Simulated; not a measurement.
**Step by step: energy of the reaction between neutral defects in TaN (rock salt, Fm-3m)**

We look at the energy of the reaction between neutral defects in TaN (rock salt, Fm-3m). Reaction: 63 TaN (rock salt) → cell A + cell B. Negative: the products are lower in energy.

A: a supercell of 64 sites of TaN (rock salt, Fm-3m) with one empty Ta site amid 6 N; atoms over 4.5 Å from these centres sit 0.16 Å off their sites on average, so the host itself has distorted; partly filled levels (a metallic host or states in the gap) with PBE; an odd number of electrons; spin state with PBE: no moments.

B: a supercell of 64 sites of TaN (rock salt, Fm-3m) with one empty N site amid 6 Ta; partly filled levels (a metallic host or states in the gap) with PBE; an odd number of electrons; spin state with PBE: no moments.

Method: PAW, neutral cells at 0 K with nuclei at rest, on structures from PBE. The program runs with its default PAW set. Other levels take these structures. The lattices are those relaxed with PBE, so at other levels the solids can be strained, which adds to the spread. Larger cells are relaxed from a start prepared with the learned potential CHGNet, on a coarser mesh till forces fall under 0.03 eV/Å, which some starts already meet. A dispersion term (D3(BJ), or D4 for r2SCAN) was computed beside these levels and is taken off wherever the name lacks it. Spin-orbit coupling is left out. The host distorts throughout a defect's cell, so the value holds the energy of that distortion too. Cell A has symmetry Pm within 0.02 Å and got no random move, so less symmetric positions, which may lie lower, weren't tried. Cell B has symmetry Pm-3m within 0.02 Å and got no random move, so less symmetric positions, which may lie lower, weren't tried. The ideal host is held by its symmetry; this phase can be unstable at 0 K, and cells of lower symmetry may take up part of its distortion.

Total energies of the cells in eV, at zero smearing width. They compare only within one column; the weights balance every element.

| cell | atoms | weight | r2SCAN | PBEsol |
|---|---|---|---|---|
| A: TaN:V_Ta | 63 | +1 | -320654.58719 | -316181.44847 |
| B: TaN:V_N | 63 | +1 | -330208.81830 | -325605.70343 |
| TaN (rock salt) | 64 | −63/32 | -330592.50844 | -325984.20547 |

r2SCAN: (-320654.58719) + (-330208.81830) − 63/32 × (-330592.50844) = -9.405 eV.

PBEsol: (-316181.44847) + (-325605.70343) − 63/32 × (-325984.20547) = -5.747 eV.

What follows from the r2SCAN value: Per mole of the reaction as written, -9.405 eV × 96.485 = -907.4 kJ.
